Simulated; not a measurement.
Start from NbN in the rock salt structure (space group Fm-3m, No. 225; a = 4.411 Å).

Computed with r2SCAN (PAW, no spin-orbit coupling).

Base values:

- Shortest interatomic distance = 2.206 Å

Now apply this change: every N is replaced by C; the structure is relaxed again.

Problem. How does this affect the shortest interatomic distance?

Solution. The shortest interatomic distance increases by 0.035 Å to 2.241 Å.

No phonon test of stability was made. All final runs are without spin polarisation. An odd electron count without spin: NbC.
